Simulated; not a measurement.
A periodic model of amorphous Ta24B8O16:

```
Ta3BO2
1.0
    8.53969     0.00000     0.00000
    0.00000     8.53969     0.00000
    0.00000     0.00000     8.53969
Ta B O
24 8 16
Cartesian
  3.05287   7.37971   8.01202
  1.86395   0.48748   1.49836
  4.34102   8.39972   2.53503
  8.30022   4.34259   2.99144
  0.88960   0.83593   4.11511
  1.58254   6.79130   5.69880
  3.57552   2.98198   2.43245
  7.12761   1.76351   7.14679
  4.28899   6.00020   4.04493
  7.55286   4.98292   0.16984
  6.86147   6.75819   2.67884
  6.36026   4.96327   5.60100
  3.28254   3.30539   6.09191
  1.44084   3.30631   0.24031
  3.92024   1.67778   8.35358
  7.25245   1.28162   1.92384
  4.30610   4.78761   0.04926
  5.80536   7.67244   8.46635
  1.84609   5.86644   1.61973
  0.03680   7.63751   8.33458
  0.46272   4.11840   6.21099
  7.19742   7.70829   5.71437
  1.42176   1.06387   6.86514
  3.98910   0.14569   5.70204
  8.30395   5.85824   4.79695
  2.44774   5.11980   7.22384
  5.06950   6.81997   6.34077
  2.25785   7.30108   3.49206
  1.02702   5.65793   7.93074
  3.72718   5.77374   6.31146
  0.82013   6.37323   3.57533
  0.23207   1.31676   0.23819
  7.58740   8.45451   3.61334
  3.72988   5.08760   2.11845
  1.47245   2.57568   5.26341
  7.25707   3.08386   5.71038
  5.31901   1.52101   2.88553
  5.94111   1.18732   0.16029
  1.63137   3.72396   2.35611
  4.88845   3.13764   1.03969
  4.85416   1.90322   6.34426
  5.98448   4.20127   7.51727
  5.89002   5.89971   0.95135
  3.89524   3.74074   4.24017
  8.17772   2.28106   3.42777
  6.17006   4.89104   3.48116
  2.75619   1.35432   3.37149
  7.45643   3.38057   1.38914
```

Calculation: PBE, scalar-relativistic without spin-orbit coupling (plane waves to 420 eV, PAW). Neutral PBE cell, which sets geometry, pressure and energy: sampling: a 2×2×2 Γ-centred mesh; Fermi-Dirac width 0.1 eV; no spin polarisation. The usual formal charges leave 112 electrons over, so the level spacing at the Fermi energy parts defect or band states and needn't be the band gap.

Preparation: random packing, a CHGNet melt and quench, and a DFT relaxation. O atoms were pushed apart under 1.9 Å during the dynamics, to hinder bonds among them. The hot cell started wider than the set density and was brought back towards it in steps. It is the lowest in DFT energy of 2 quenches. It is a model cell: composition and starting density were chosen by hand, and all elements were melted together. No dispersion term was used. Its density started from a set value of 13.76 and ended at 12.49 g/cm³. The simulated quench (nominally 300 K/ps over its main leg) is rapid and tends to freeze in more defects than a deposited or slowly cooled glass has. Values belong to this one cell and scatter from quench to quench. The volume was free in the relaxation, at fixed shape.

Problem. Give the pressure and the spacing of the highest filled and lowest empty levels.

Solution. 
Pressure on a 2×2×2 Γ-centred mesh: 0.06 GPa
Largest force and stress component on that mesh (the relaxation ran on one k-point at (1/4, 1/4, 1/4)): 0.30 eV/Å and 1.9 GPa
Level spacing at the Fermi energy on a 2×2×2 Γ-centred mesh (PBE): within the smearing (under twice its width)

Neighbours within Ta-Ta 3.12 Å, Ta-B 2.49 Å, Ta-O 2.52 Å, B-B 1.97 Å, B-O 1.80 Å, O-O 1.58 Å count as bonded. Two cations that share two anions don't count as bonded, nor two that share one unless they lie closer than Ta-Ta 3.04 Å, Ta-B 2.42 Å, B-B 1.80 Å.
